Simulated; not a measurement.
# ZnSiP2, response to strain

The reference is ZnSiP$_{2}$ in the chalcopyrite structure (space group I-42d, No. 122).

```xyz
8
Lattice="-2.7093 2.7093 5.2698 2.7093 -2.7093 5.2698 2.7093 2.7093 -5.2698" Properties=species:S:1:pos:R:3 pbc="T T T"
Zn     0.0000     0.0000     0.0000
Zn     0.0000     2.7093     2.6349
Si     0.0000     0.0000     5.2698
Si     2.7093     0.0000     2.6349
P      1.2608     1.3546     6.5873
P      1.3546    -1.2608     3.9524
P      1.4485     1.3546     1.3175
P      1.3546     3.9701    -1.3175
```

Strains are applied to the cell and any free atomic positions relax.

Method: PBE, PAW, 420 eV (no spin-orbit coupling).

Notes on the quantities. pressure: mean of the normal stresses, compression positive.

```csv
isotropic strain (%),pressure (GPa)
0,0.0
0.75,-1.8
1.5,?
2.25,-4.8
3,-6.1
```

### Question
Fit P = P₀ − Bδ + Cδ² with δ = (1 + ε)³ − 1 to the rows shown and predict the withheld row.

### Answer
Least squares on the printed values gives P₀ = 0.0 GPa, B = 81.8 GPa (at held cell shape), C = 176 GPa (largest residual 0.0 GPa); this predicts -3.4 GPa, and the run gives -3.4 GPa, in agreement.

Whether these cells are dynamically stable was not tested.
